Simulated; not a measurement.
NaI with two functionals, 5 layers

Start from NaI in the rock salt structure (space group Fm-3m, No. 225; a = 6.529 Å). Axes: x, y, z lie along the cube axes.

(Cell as relaxed with PBE.)

Levels (PAW): PBE (420 eV, no spin-orbit coupling); r2SCAN (500 eV, no spin-orbit coupling).

Each level relaxes its own structure.

| base | PBE | r2SCAN |
|---|---|---|
| volume per atom | 34.79 Å³ | 33.70 Å³ |
| lattice parameter a | 12.338 bohr | 12.208 bohr |
| band gap | 3.58 eV | 4.45 eV |

Modification: a free-standing slab of 5 layers (10 atoms, 2 a layer) is cut normal to the z axis, with 15 Å of vacuum and the in-plane cell held at bulk.

| quantity | PBE | r2SCAN |
|---|---|---|
| band gap | 3.66 eV | ___ |
| shift of the gap caused by the change | +0.09 eV | ___ |
| shortest interatomic distance | 5.973 bohr | ___ |
| excess energy per area of both faces (slab less bulk energy over the cell's area: twice a surface energy) | 0.18 J/m² | ___ |

Task: What does r2SCAN give?

Result: 
- band gap, r2SCAN: 4.52 eV
- shift of the gap caused by the change, r2SCAN: +0.07 eV
- shortest interatomic distance, r2SCAN: 5.935 bohr
- excess energy per area of both faces (slab less bulk energy over the cell's area: twice a surface energy), r2SCAN: 0.26 J/m²

PBE's band gap lies 0.852 eV below r2SCAN's; PBE's shortest interatomic distance lies 0.0387 bohr above r2SCAN's (0.7 %); PBE's excess energy per area of both faces lies 0.08 J/m² below r2SCAN's. Neither level is exact; r2SCAN is the comparison here, not a measurement.

Slab and bulk use different k-meshes, which limits the precision of the excess energy. Spin-orbit coupling, missing from the scalar runs, can matter with I. Whether these cells are dynamically stable was not tested.
